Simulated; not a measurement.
Point defect As_N in metastable zinc-blende InN

These are PBE, PAW (plane waves to 420 eV) values and carry that method's errors. Cell: 64 sites, 2×2×2; final energies on a 2×2×2 shifted mesh. Site at the start: the N site. Spin–orbit coupling is left out. Both starts ended in the same non-magnetic state. Each state is the lowest found from its start.

| charge | moment (μB) | largest move off a lattice site (Å) | above the lowest spin state (eV) |
|---|---|---|---|
| 0 | not spin-polarised | 0.32 | 0.00 |
| 0 | 0.0 | 0.32 | 0.00 |

Starting moments that weren't kept: charge 0 began with 2 μB and ended with 0.0.
